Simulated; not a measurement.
A structure of (Cu,Zn) alloy cell CuZn3 (face-centred cubic start) off equilibrium:

```
CELL_PARAMETERS angstrom
     -0.00289    -0.00271     7.63335
      7.63209    -0.00001    -0.00289
     -0.00001     7.63205    -0.00271
ATOMIC_POSITIONS crystal
  Zn 0.00350 0.49810 0.00113
  Cu 0.00210 0.75035 0.24556
  Zn 0.24987 0.75546 0.00206
  Zn 0.00697 0.00261 0.00469
  Zn 0.00581 0.24543 0.25414
  Zn 0.00192 0.50815 0.49647
  Zn 0.00569 0.75513 0.74400
  Cu 0.24943 0.24977 0.00325
  Zn 0.24954 0.50456 0.25379
  Cu 0.25118 0.74890 0.49895
  Zn 0.49621 0.49890 0.00167
  Zn 0.50694 0.76235 0.26378
  Zn 0.75145 0.75865 0.00691
  Zn 0.00254 0.98890 0.49330
  Zn 0.01017 0.24140 0.74499
  Zn 0.25181 0.99547 0.26366
  Cu 0.24617 0.24930 0.49853
  Zn 0.25000 0.49732 0.74515
  Zn 0.49136 0.00304 0.99975
  Zn 0.49370 0.24275 0.25572
  Zn 0.49668 0.50080 0.49894
  Zn 0.49340 0.75865 0.73874
  Zn 0.74903 0.24490 0.00175
  Zn 0.75258 0.50827 0.25614
  Cu 0.75255 0.75152 0.50029
  Cu 0.24664 0.99719 0.74834
  Cu 0.49882 0.00289 0.50146
  Zn 0.48603 0.24027 0.74419
  Cu 0.75248 0.00143 0.25023
  Zn 0.74885 0.24039 0.49555
  Zn 0.74914 0.50236 0.74605
  Zn 0.74744 0.99479 0.74082
```

These are PBE (plane waves to 420 eV, PAW) values and carry that method's errors. Spin–orbit coupling is left out. Its k-point mesh 5×5×5, Fermi–Dirac width 0.05 eV.

What forces act on the atoms (eV/Å, in the order given), and what is the pressure?


```
atom      Fx      Fy      Fz
----  ------  ------  ------
Zn1   -0.006  -0.021  -0.063
Cu2   -0.020   0.046  -0.086
Zn3   -0.122  -0.049  -0.019
Zn4   -0.008  -0.028  -0.070
Zn5    0.113  -0.136  -0.091
Zn6   -0.024   0.000  -0.023
Zn7   -0.131   0.085  -0.082
Cu8    0.065  -0.053   0.012
Zn9   -0.066  -0.083  -0.028
Cu10   0.017   0.025   0.000
Zn11  -0.060  -0.056   0.081
Zn12  -0.076  -0.022   0.061
Zn13  -0.101  -0.021   0.028
Zn14  -0.024   0.012  -0.011
Zn15   0.115   0.138  -0.033
Zn16   0.058  -0.072  -0.007
Cu17  -0.002   0.055   0.057
Zn18  -0.033   0.102  -0.012
Zn19   0.068  -0.005   0.098
Zn20   0.080  -0.080   0.072
Zn21   0.004   0.053   0.073
Zn22  -0.067   0.031   0.045
Zn23   0.096  -0.014   0.001
Zn24  -0.022  -0.130   0.005
Cu25  -0.009  -0.043  -0.010
Cu26   0.052  -0.022   0.056
Cu27  -0.042   0.011  -0.009
Zn28   0.069   0.066  -0.005
Cu29  -0.046  -0.011   0.001
Zn30   0.091   0.018  -0.034
Zn31  -0.026   0.114   0.003
Zn32   0.053   0.090  -0.013
```

Pressure: 0.01 GPa.
